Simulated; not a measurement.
Base system: GaCuSe₂ in the chalcopyrite structure (space group I-42d, No. 122; a = 5.6720 Å, c = 11.2632 Å). Axes: x, y, z lie along a, b, c of the conventional cell.

Calculations: PBE/PAW, no spin-orbit coupling, earlier PAW set.

Base values:

The band gap is zero and the shortest interatomic distance is 2.430 Å.

It is then changed as follows: the cell is compressed by 3.25 % along x with no lateral relaxation; the atoms relax in the strained cell.

### Question
What does the calculation give for the energy relative to the base after the change?

### Answer
The energy goes up by 6.5 meV/atom.

### Question
What does the calculation give for the band gap after the change?

### Answer
The band gap becomes 0.13 eV (base: zero).

### Question
What does the calculation give for the shortest interatomic distance after the change?

### Answer
The shortest interatomic distance decreases by 0.029 Å (2.430 Å → 2.401 Å).

Stability against distortions was not tested. The final runs are not spin-polarised. A zero or small gap of GaCuSe2 can be the functional's error rather than a property of the material.
